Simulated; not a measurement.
An unnamed-code run: SrCl2 with a change (uniaxial strain ε_zz = +1.00 %); DFT with PBEsol, PAW potentials and a 420 eV plane-wave cutoff in the unnamed code, spin-orbit coupling left out.

Input:

Unnamed-code input:
```yaml
crystal:
  lattice:
    - [0, 3.4539222193, 3.4884614415]
    - [3.4539222193, 0, 3.4884614415]
    - [3.4539222193, 3.4539222193, 0]
  atoms:
    - { symbol: Sr, position: [0, 0, 0] }
    - { symbol: Cl, position: [0.25, 0.25, 0.25] }
    - { symbol: Cl, position: [0.75, 0.75, 0.75] }
basis: { ecutwfc: 420, ecutrho_ratio: 4, xc_grid: 2, fft_grid_basis: typed }
kpoints: { mp_grid: { grid: [8, 8, 8] } }
hamiltonian:
  xc: pbesol
  dispersion: none
  pseudopotentials: { kind: paw }
scf: { occupations: { method: fermi_dirac, width: 0.05 }, convergence: { dr2_threshold: 0.0000000003 } }
relax: { f_tol: 0.005, max_steps: 50 }
output: { forces: true, stress: true }
checkpoint: { write: state.ck, write_every: 1000 }
```

Output:

```
Relaxation: its limit of steps is 50 (relax.max_steps)
WARN dft: RAYON_NUM_THREADS=1 ignored (pool sized by the plan → 1); use --threads N
Pseudopotentials: kind: paw
Pseudopotential: Sr, paw, valence charge 10
Pseudopotential: Cl, paw, valence charge 7
Functional definition: PBEsol
Crystal: 3 atoms, lattice volume = 83.232 Å³
Basis set: ecut = 420 eV, 1639 PW (Γ), exchange–correlation on 72×72×72 points (8 copies of the dense FFT grid, shifted against one another)
Bands: 16, of which v1, the nominal top of the filled ones, is band 12 counted from 1 (11 counted from 0)
Symmetry: 16 space group operations
Space group: I4/mmm (ITA 139), of the structure as read, at distance tolerance 4.4e-5 Å
k-points: 59 of 512
PAW frozen core: Sr, regenerated for the run's functional, and the local potential with it
PAW frozen core: Cl, regenerated for the run's functional, and the local potential with it
Initial density: superposition of atomic densities (neutral atoms: chi_scale 0, normalization atom), corrected by the library's trained network
Initial wavefunctions: pseudopotential atomic-orbital guess
Eigensolver: davidson
Functional: x = pbesol(κ = 0.804, μ = 0.12345679012345678), c = pbesol(β = 0.046)
SCF iter   1: F=—  HF=-5621.369857 eV  |F-HF|=—  |Δ(HF+E_count)|=         —  Δρ=3.96e-3  dr2=1.91e-2  ethr=1.77e-3  ⟨swp⟩=9.5  Hψ=6985  notcnv=0
all-band conjugate gradients solve this SCF's bands
preconditioner: auto → none
SCF iter   2: F=—  HF=-5621.365557 eV  |F-HF|=—  |Δ(HF+E_count)|=   4.30e-3  Δρ=1.17e-3  dr2=6.31e-4  ethr=7.97e-5  ⟨swp⟩=2.8  Hψ=2182  notcnv=0
SCF iter   3: F=—  HF=-5621.365630 eV  |F-HF|=—  |Δ(HF+E_count)|=   7.33e-5  Δρ=5.13e-4  dr2=1.20e-4  ethr=2.63e-6  ⟨swp⟩=2.8  Hψ=1707  notcnv=0
SCF iter   4: F=—  HF=-5621.365699 eV  |F-HF|=—  |Δ(HF+E_count)|=   6.92e-5  Δρ=1.43e-4  dr2=1.02e-5  ethr=4.98e-7  ⟨swp⟩=2.1  Hψ=1121  notcnv=0
SCF iter   5: F=—  HF=-5621.365709 eV  |F-HF|=—  |Δ(HF+E_count)|=   9.45e-6  Δρ=2.05e-5  dr2=2.17e-7  ethr=4.24e-8  ⟨swp⟩=2.8  Hψ=1601  notcnv=0
SCF iter   6: F=—  HF=-5621.365709 eV  |F-HF|=—  |Δ(HF+E_count)|=   2.07e-7  Δρ=1.24e-6  dr2=1.13e-9  ethr=9.03e-10  ⟨swp⟩=2.7  Hψ=1663  notcnv=0
SCF iter   7: F=-5621.365709 eV  HF=-5621.365709 eV  |F-HF|=2.55e-10  |Δ(HF+E_count)|=   5.76e-9  Δρ=3.35e-7  dr2=6.75e-11  ethr=1.25e-12  ⟨swp⟩=5.8  Hψ=4128  notcnv=0
SCF 1 converged in 7 iterations: F = -5621.365709 eV  dr2 = 6.75e-11
relax step   1: F+E_penalty+E_count = -5621.36570900 eV  Δ(F+E_penalty+E_count) = +0.000e0 eV  max|allowed force component| = 2.024e-18 eV/Å  Δτ_max = 0.0000 Å  (7 SCF iters, accepted)
the relaxation is at rest under the 16 symmetry operations that the run kept from its start: a minimum is not shown …
SCF converged after 7 iterations
Free energy (F): -5621.365709 eV
Harris-Foulkes:  -5621.365709 eV  (|F-HF|=2.55e-10)
Internal energy: -5621.365709 eV  (E = F + TS)
E sigma→0 (E₀):  -5621.365709 eV
Fermi energy:    5.883018 eV
--- Per-component energies (eV) ---
  E_band       = -144.129347
  E_kinetic    = 567.602224
  E_local      = -1169.812407  (includes V_loc(G=0)·N_el)
  E_nonlocal   = 261.120113
  E_hartree    = 319.436529
  E_xc         = -384.558000
  E_vxc        = -405.518566  (∫ρ·V_xc dr)
  E_paw        = -3928.202362  (= ΣΔE_a)
  E_vpaw       = -36.393940  (= ΣTr[D̂ρ^β])
  E_aug_tail   = 0.000187  (compensation charges beyond the density's cutoff)
  E_ewald      = -1287.243205
  E_core_change = 0.291212  (= ΣΔE_core)
  E_smearing   = -0.000000  (= −TS)
  E_closure    = -0.000000  (closes the sum)
  Σ components = -5621.365709   (vs F -5621.365709, Δ=0.00e0)
  [band-id]    e_kinetic+e_local+e_nonlocal+2·e_hartree+e_vxc+e_vpaw+e_augmentation_tail = -144.129331   (vs E_band -144.129347, Δ=1.61e-5)
--- Forces (eV/Å), atoms counted from 1 ---
  atom   1  Sr    -0.00000000     0.00000000    -0.00000000
  atom   2  Cl     0.00000000     0.00000000     0.00000000
  atom   3  Cl    -0.00000000     0.00000000     0.00000000
  max |Σ_I F_I| component: 5.20e-18 eV/Å
--- Stress (GPa, compression-positive) ---
       -0.196589       0.000000       0.000000
        0.000000      -0.196589      -0.000000
        0.000000      -0.000000      -0.709738
  P = ⅓ Tr σ = -0.3676 GPa (-3.676 kbar)
  The stress holds the Pulay correction. Without it, at fixed plane waves, as pw.x and ABINIT print it: P = -0.3693 GPa
  The stress includes an estimate of the error left by incomplete SCF convergence (largest component 0.0000 GPa).
--- Band table ---
  band table: none
--- Relaxed structure (1 steps of the walk, 1 accepted, 0 SCFs on fresh bases) ---
  F+E_penalty+E_count = -5621.36570900 eV   max|allowed force component| = 2.024e-18 eV/Å
  atoms:
    - { symbol: Sr, position: [0.0, 0.0, 0.0] }
    - { symbol: Cl, position: [0.24999999999999994, 0.24999999999999994, 0.25000000000000006] }
    - { symbol: Cl, position: [0.7499999999999999, 0.7499999999999999, 0.7500000000000001] }
```

No phonon test of stability was made. The cell was made from SrCl2 in the fluorite structure (space group Fm-3m, No. 225) by this change: uniaxial strain ε_zz = +1.00 %.
